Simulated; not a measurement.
We consider SnSe (within 0.1 Å of I4/mmm, No. 139, 4 atoms in the cell; start mp-8936; a measured phase of this formula has another space group), described by PBE0 (plane waves, PAW).

Run with plane-wave cutoff 500 eV, 6×6×4 k mesh (along the axes of the cell as run), gaussian smearing 0.02 eV, scalar-relativistic PAW data made under PBE.

Cell (held fixed as given: a rock-salt arrangement strongly squeezed along c and stretched in the plane, not an equilibrium structure):

```xyz
4
Lattice="4.4603 0.0000 0.0000 0.0000 4.4603 0.0000 0.0000 0.0000 5.4249" Properties=species:S:1:pos:R:3 pbc="T T T"
Sn     2.2301     0.0000     1.3556
Sn     0.0000     2.2301     4.0693
Se     2.2301     0.0000     4.0680
Se     0.0000     2.2301     1.3569
```

**Question.** Estimate the band gap that the calculation returns.

**Answer.** 
band gap: 1.06 eV (on the SCF k mesh)

Note: cell and atoms aren't relaxed at this level (mean pressure 4.0 GPa, but about 21 GPa of compression along c and 4.6 GPa of tension in the plane, so the cell's shape is far from equilibrium at this level).

Spin–orbit coupling is not included.

Static lattice: no zero-point or thermal effects.

It cost around 5 core-minutes (rough) of CPU time.

A start named mp-… is a Materials Project structure, which need not be a measured phase.
